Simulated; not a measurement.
A stack in vacuum: Sb-slab (2×2, six atomic planes thick, 24 Sb atoms) on MoSe2 (√7×√7), started at antiparallel, no shift (MoSe2 trigonal-prismatic (1H); layers strained to one cell); the local minimum reached from a spacing of 3.0 Å, and another start can end elsewhere.

Calculation: PBE+D3(BJ) (plane waves to 420 eV, PAW). No spin–orbit coupling; the runs are not spin-polarised; with elements this heavy it can move edges by tenths of an eV. Its k-point mesh 5×5×1, Fermi–Dirac width 0.05 eV. A dipole correction is on.

Question: Predict its spacing, binding and band alignment.

Answer: 
```
Property                                                                                                                    Result
----------------------------------------------------------------------------------------------------------------  ----------------
gap between facing atomic planes                                                                                            3.10 Å
step of the vacuum level across the stack (top less bottom)                                                               +0.06 eV
in-plane strain of Sb-slab against the same thin slab relaxed alone                                                         +2.5 %
interaction energy of the frozen layers                                                                               -25.6 meV/Å²
interaction energy without the D3 term at this geometry                                                                +3.9 meV/Å²
work functions of the lower and upper faces                                                                       4.15 and 4.21 eV
electron and hole barriers of MoSe2, by shifting the isolated sheet's edges rigidly with the potential inside it  0.42 and 1.14 eV
work function of the free Sb-slab face                                                                                     4.33 eV
electron barrier by the Schottky–Mott rule, from the layers frozen as in the stack                                         0.60 eV
```
